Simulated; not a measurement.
Given:

Host crystal: rock-salt TiN, a metal or without a clear band gap (PBE).

End structure of Sc on the 1x1 (111) surface of rock-salt TiN (cut with top plane Ti), one in a 2x1 cell, started at the site 'top Ti':

```
CELL_PARAMETERS angstrom
      6.00603     0.00000     0.00000
     -1.50151     2.60069     0.00000
      0.00000     0.00000    26.50000
ATOMIC_POSITIONS crystal
  Ti 0.16667 0.66667 0.36455
  Ti 0.66667 0.66667 0.36455
  N  0.00000 0.00000 0.40645
  N  0.50000 0.00000 0.40645
  Ti 0.33333 0.33333 0.45252
  Ti 0.83333 0.33333 0.45252
  N  0.16624 0.66624 0.50011
  N  0.66629 0.66629 0.49990
  Ti 0.99996 0.99996 0.54754
  Ti 0.49859 0.99859 0.54739
  N  0.32873 0.32873 0.59392
  N  0.83630 0.33630 0.59244
  Ti 0.16576 0.66576 0.63811
  Ti 0.66585 0.66585 0.63459
  Sc 0.63940 0.13940 0.72428
```

Model: 15-atom slab, 7.2 Å thick at the start under the adsorbate (thin: gaps and levels are the slab's own), 5x10x1 mesh, Fermi-Dirac 0.1 eV, dipole correction, 6 atoms held, the rest relaxed; held to the start's symmetry, so lower structures may exist; no spin, no spin-orbit, no U, no dispersion correction. At the end it bridges two Ti at 2.81 Å, with the next Ti at 3.36 Å. In PBE it is, or lies within 0.03 eV of, the lowest of the starts that converged.

A negative adsorption energy means that the adsorbate is more stable on the surface than in its reference.

Q: What adsorption energy against an atom of hcp Sc does PBE run with an electronic-structure code give?

A: 0.001 eV

Q: Estimate the work function of the top face that PBE returns for this input.

A: 2.83 eV

Q: Give the change of the work function against the clean slab at the level PBE.

A: -1.81 eV
